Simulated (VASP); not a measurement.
# CaF2: energy against strain

CaF2 (fluorite, Fm-3m, 13.516 Å³/atom and stress up to 0.27 GPa in the relaxed cell, cube axes along x, y and z) under a strain ε along a cube axis (axis z), the other axes held. r2SCAN in VASP (plane waves, PAW), 600 eV, 10×10×10 Γ-centred mesh, Gaussian smearing 0.05 eV; ions are relaxed, or left where forces stay under 0.02 eV/Å, within the symmetry of each cell.

Here s stands for strain and y for E less E0.

```csv
strain (%),E less E0 (meV/atom)
-3.00,?
-1.50,1.94
-1.00,0.91
-0.50,0.27
0.00,0.00
0.50,0.07
1.00,0.49
1.50,1.27
```

Taking a parabola for y over the 7 complete rows: Least squares gives y = -0.009 - 0.2179·s + 0.7157·s². Residuals (row less fit): 0.012, -0.015, -0.009, 0.009, 0.009, 0.001, -0.004; standard error 0.012 (degrees of freedom: 4). Twice the quadratic coefficient over the volume, 2 × 0.7157 meV × 10⁴ × 0.1602 / 13.516 Å³, is the elastic constant C11 = 170 ± 1 GPa (± standard error of the fit, which holds the terms cut off).

Question: Predict the withheld y at s = -3.00 from the fit, and compare with the calculation.

Answer: y = -0.009 - 0.2179 × (-3.0) + 0.7157 × (-3.0)² = 7.086 meV/atom. The calculation gives 7.28 meV/atom, 0.194 meV/atom above the prediction (2.7 % of the range of y in the table). The row lies outside the fitted rows, so this is an extrapolation. From the scatter of the fitted rows alone, a prediction at this place has a standard error of 0.047 meV/atom, so the miss is 4.1 times that.

A polynomial of degree 3 through the 12 other runs of the series gives 7.24 there, so most of the miss is curvature that the fit leaves out. Rows are the converged runs of the series near zero and its far end, less any whose ions stayed unrelaxed beside relaxed ones; series whose fitted rows scatter by over a few per cent of the range, as at a crossing or softening among them, aren't shown in this form. Most that stay on the fit to the last digits aren't either.
